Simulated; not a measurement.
A 64-atom cell of silicon with one Si atom replaced by S, which here sits off the centre of the vacant site, charge 0, off equilibrium (a step of a relaxation). The numbers are results of PBE, PAW (plane waves to 420 eV), not measurements. 2×2×2 shifted k-points, no spin polarisation. The relaxation began with the Si atoms on host sites and S set off centre along x, with small random moves. Other starts of this defect can end lower.

```
64
Lattice="10.940 0.000 0.000 0.000 10.940 0.000 0.000 0.000 10.940" Properties=species:S:1:pos:R:3 pbc="T T T"
Si    -0.012     2.717     2.711
Si     1.496     1.391     1.385
Si     1.382     4.089     4.087
Si     2.767    -0.012     2.749
Si     2.777     2.767    -0.001
Si     4.111     1.368     4.109
Si     4.123     4.112     1.381
Si     0.005     0.003     5.475
Si     0.001     2.733     8.229
Si     1.364     1.373     6.848
Si     1.375     4.104     9.578
Si     2.767     0.016     8.185
Si     2.737     2.728     5.472
Si     4.112     1.369     9.580
Si     4.103     4.099     6.838
Si     0.006     5.471     0.002
Si     0.008     8.209     2.753
Si     1.363     6.836     1.380
Si     1.374     9.578     4.108
Si     2.744     5.472     2.735
Si     2.752     8.168     0.006
Si     4.105     6.839     4.108
Si     4.104     9.567     1.356
Si    -0.002     5.464     5.467
Si    -0.039     8.201     8.210
Si     1.378     6.841     6.846
Si     1.496     9.509     9.509
Si     2.739     5.466     8.208
Si     2.738     8.209     5.474
Si     4.111     6.827     9.568
Si     4.115     9.572     6.832
Si     5.482    -0.002    -0.002
Si     5.482     2.729     2.739
Si     6.848     1.363     1.373
Si     6.843     4.102     4.105
Si     8.222    -0.009     2.729
Si     8.210     2.739     0.012
Si     9.571     1.365     4.104
Si     9.569     4.110     1.365
Si     5.481    -0.001     5.469
Si     5.475     2.729     8.206
Si     6.845     1.366     6.843
Si     6.840     4.097     9.573
Si     8.225     0.012     8.220
Si     8.208     2.734     5.475
Si     9.543     1.412     9.564
Si     9.576     4.095     6.847
Si     5.478     5.469    -0.002
Si     5.470     8.207     2.732
Si     6.838     6.840     1.370
Si     6.843     9.570     4.096
Si     8.207     5.476     2.736
Si     8.208     8.213     0.015
Si     9.571     6.843     4.104
Si     9.560     9.531     1.409
Si     5.474     5.468     5.473
Si     5.474     8.207     8.209
Si     6.838     6.836     6.843
Si     6.851     9.573     9.571
Si     8.205     5.463     8.207
Si     8.198     8.205     5.470
Si     9.557     6.830     9.588
Si     9.563     9.579     6.832
S      0.438    -0.042     0.010
```

**Question.** Which atoms (counted from 1) feel the largest forces, and how much energy is released by the end of this relaxation?

**Answer.** 
```csv
atom,Fx,Fy,Fz,size (eV/Å)
S64,-1.47,0.03,-0.03,1.47
Si2,0.20,0.39,0.41,0.60
Si27,0.21,-0.28,-0.25,0.43
Si25,0.20,0.13,0.09,0.25
Si1,0.12,-0.12,-0.08,0.19
```
Relaxation lowers the energy by 0.35 eV.
